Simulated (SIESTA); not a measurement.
SIESTA 5.4.2, DFT, PBE, numerical atomic orbitals DZP, PseudoDojo PBE standard norm-conserving (rewritten from UPF to PSML): hcp Ti, atoms displaced, 2 atoms. Basis and mesh were picked for this test and aren't claimed converged.

```
Quantity                                                 Value
----------------------------  --------------------------------
cell                          2.95, 2.95, 4.68 Å; 90, 90, 120°
distance to the nearest atom                    2.85 to 2.85 Å
task                                                       scf
k mesh                                                12×12×10
PAO.BasisSize                                              DZP
PAO.EnergyShift                                        0.01 Ry
MeshCutoff                                              300 Ry
ElectronicTemperature                                   1000 K
MaxSCFIterations                                           200
SCF.Mixer.Method                                         Pulay
SCF.Mixer.Weight                                           0.1
SCF.Mixer.History                                            6
SCF.DM.Tolerance                                        0.0001
Diag.ParallelOverK                                        true
SolutionMethod                                diagon (default)
Diag.Algorithm                    Divide-and-Conquer (default)
SCF.Mix                                  Hamiltonian (default)
SCF.H.Tolerance                             0.001 eV (default)
SCF.Mixer.Variant                             stable (default)
k-points                                                   791
basis orbitals                                              38
electrons                                                   24
real-space mesh                                       30×30×50
```

It runs on a single node (AMD EPYC (Zen 5), 96 cores on 1 socket, no SMT, 12 L3 cache groups; 94 cores' worth of CPU time may be used).

Run on 2 ranks × 4 threads, it takes 8.8 s from launch to exit:

```bash
OMP_NUM_THREADS=4 mpirun -np 2 siesta input.fdf
```

From its output:

```
* Running on 2 nodes in parallel.
initatomlists: Number of atoms, orbitals, and projectors:      2    38    36
redata: SCF mix quantity                            = Hamiltonian
redata: Electronic Temperature                      =  1000.0000 K
mix.SCF: Pulay mixing                            = Pulay
mix.SCF:    Variant                              = stable
mix.SCF:    History steps                        = 6
mix.SCF:    Linear mixing weight                 =     0.100000
mix.SCF:    Mixing weight                        =     0.100000
mix.SCF:    SVD condition                        = 0.1000E-07
Total number of electrons:    24.000000
* ProcessorY, Blocksize:    1  20
* Orbital distribution balance (max,min):    20    18
siesta: k-grid: Number of k-points = 791
diag: Algorithm                                     = D&C
diag: Parallel over k                               =   T
diag: Use parallel 2D distribution                  =   F
diag: Parallel block-size                           = 20
diag: Parallel distribution                         =     1 x     2
    nrows_g=38 nrows=20 sparsity=10.5817 nnzs=15280, refcount: 7>
    nrows_g=38 nrows=20 sparsity=10.5817 nnzs=15280, refcount: 8>
InitMesh: MESH = 30 x 30 x 50 = 45000
InitMesh: Mesh cutoff (required, used) =   300.000   314.926 Ry
...
             Section          Calls    Walltime       %
 global_section                   1       8.229  100.00
  siesta                          1       8.229  100.00
   Setup                          1       0.088    1.07
    bands                         1       0.000    0.00
    KSV_init                      1       0.000    0.00
   IterGeom                       1       8.119   98.66
    geom_init                     1       0.796    9.67
     state_init                   1       0.239    2.91
      hsparse                     1       0.003    0.04
      overlap                     1       0.003    0.03
     Setup_H0                     1       0.432    5.25
      naefs                       1       0.000    0.00
      dnaefs                      1       0.000    0.00
      two-body                    1       0.000    0.00
       MolMec                     1       0.000    0.00
      kinefsm                     1       0.003    0.03
      nlefsm                      1       0.014    0.17
      DHSCF_Init                  1       0.415    5.05
       DHSCF1                     1       0.029    0.35
        InitMesh                  1       0.029    0.35
       DHSCF2                     1       0.386    4.69
        REMESH                    1       0.107    1.30
        REORD                     2       0.000    0.00
        PHION                     1       0.231    2.80
        dscfComm                  1       0.000    0.00
        COMM_BSC                  1       0.000    0.00
        POISON                    1       0.001    0.02
     setup_H                      1       0.124    1.51
      DHSCF                       1       0.124    1.51
       DHSCF3                     1       0.124    1.51
        rhoofd                    1       0.065    0.79
        COMM_BSC                  2       0.000    0.00
        POISON                    1       0.001    0.01
        XC                        1       0.016    0.19
        vmat                      1       0.043    0.52
    IterSCF                      10       6.901   83.86
     compute_dm                  10       5.679   69.01
      diagon                     10       5.679   69.01
       cdiag                   7920       0.838   10.18
        cdiag1                 7920       0.038    0.46
        cdiag2                 7920       0.156    1.90
        cdiag3                 7920       0.616    7.49
        cdiag4                 3960       0.009    0.11
     setup_H                     10       1.218   14.80
      DHSCF                      10       1.217   14.79
       DHSCF3                    10       1.217   14.79
        rhoofd                   10       0.635    7.71
        COMM_BSC                 20       0.000    0.00
        POISON                   10       0.006    0.07
        XC                       10       0.160    1.94
        vmat                     10       0.415    5.04
     MIXER                        9       0.001    0.02
    PostSCF                       1       0.421    5.12
     FINAL_HF                     1       0.421    5.12
      naefs                       1       0.000    0.00
      kinefsm                     1       0.003    0.03
      nlefsm                      1       0.017    0.21
      DHSCF                       1       0.398    4.84
       DHSCF3                     1       0.121    1.47
        rhoofd                    1       0.064    0.77
        COMM_BSC                  2       0.000    0.00
        POISON                    1       0.001    0.01
        XC                        1       0.016    0.19
        vmat                      1       0.041    0.49
       DHSCF4                     1       0.278    3.37
        REORD                    10       0.000    0.00
        COMM_BSC                  2       0.000    0.00
        dfscf                     1       0.245    2.98
      overfsm                     1       0.003    0.03
      MolMec                      1       0.000    0.00
      writeHSX                    1       0.000    0.00
    state_analysis                1       0.000    0.00
    siesta_move                   1       0.000    0.00
   Analysis                       1       0.009    0.11
    optical                       1       0.000    0.00
```

Wall times, medians of two to five repeats, each run alone on the node (launch to exit). Unless noted, each process is bound to its own block of adjacent cores. Build: conda-forge: Open MPI, OpenBLAS, ScaLAPACK, ELSI, no OpenMP. Other compilers and libraries give other times. Scratch files lie in a memory file system.

Problem. Read the timing block: which change would cut the largest part, on the same cores and with the result kept within 1.0 meV/atom in energy, 10 meV/Å in forces (largest component), 0.050 GPa in pressure?

Solution. The largest part is solving for the density matrix (compute_dm), 65 % of the time from launch to exit. One change that relieves it (others may too): going from 2 ranks × 4 threads to 8 ranks, the fastest among the values tried that keep the result: 8.8 s to 3.1 s (2.8× as fast). The largest move is in solving for the density matrix (compute_dm): 5.7 s to 1.5 s. What the program resolved moves too: BlockSize from 20 to 5, ProcessorY from 1 to 2. These two results differ by: energy equal as printed, forces (largest component) under 0.001 meV/Å, pressure equal as printed. Others tried: 4 ranks × 2 threads (5.0 s); 1 rank × 8 threads, where Diag.ParallelOverK is set but not read (17 s).
